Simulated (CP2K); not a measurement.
**A short convergence ladder for C (P6_3/mmc, 4 atoms in the cell)**

```yaml
crystal:
  lattice:
    - [2.46738, 0.00000, 0.00000]
    - [-1.23369, 2.13681, 0.00000]
    - [0.00000, 0.00000, 6.73013]
  atoms:
    - { symbol: C, position: [0.00000, 0.00000, 0.25000] }
    - { symbol: C, position: [0.00000, 0.00000, 0.75000] }
    - { symbol: C, position: [0.33333, 0.66667, 0.25000] }
    - { symbol: C, position: [0.66667, 0.33333, 0.75000] }
```

Base method: PBEsol, GPW, DZVP-MOLOPT-SR-GTH basis, GTH-PBE potentials (GTH_POTENTIALS) (CP2K).

Base settings: CUTOFF = 400 Ry; REL_CUTOFF = 60 Ry; SMEAR/METHOD = GAUSSIAN; SIGMA = 0.1 eV; KPOINTS/SCHEME = MONKHORST-PACK 7 7 3; XC_FUNCTIONAL = PBE:PBESOL; C/BASIS_SET = DZVP-MOLOPT-SR-GTH-q4; C/POTENTIAL = GTH-PBE-q4; METHOD = GPW; EPS_DEFAULT = 1e-11.

**The size of the supercell around a displaced atom**

On C (P6_3/mmc, 4 atoms in the cell), and larger cells.

Steps: 1 x 1 x 1 supercell, one C atom moved by 0.02 angstrom along z; 2 x 1 x 1 supercell, one C atom moved by 0.02 angstrom along z; and so on, with the mesh thinned in proportion.

Only quantities that move along the ladder and can be compared are tabulated.

```csv
atoms,largest change of a force by the displacement (eV/Å)
4,0.3191
8,0.2900
16,0.2768
```

Smallest size that holds the largest change of a force by the displacement within 0.005 eV/Å: not settled: the last two steps still differ by 0.013 eV/Å, over half the tolerance, so the ladder does not show it.

On the base run: the starting cell has typed, rounded lattice constants, without a prior relaxation at this level. Its lattice was rescaled by up to half a per cent. Values carry the incompleteness of an atom-centred basis. The potentials were made for another functional than the one used.

Geometry of the run shown, against that cell: 2 x 2 x 1 supercell, one C atom moved by 0.02 angstrom along z.
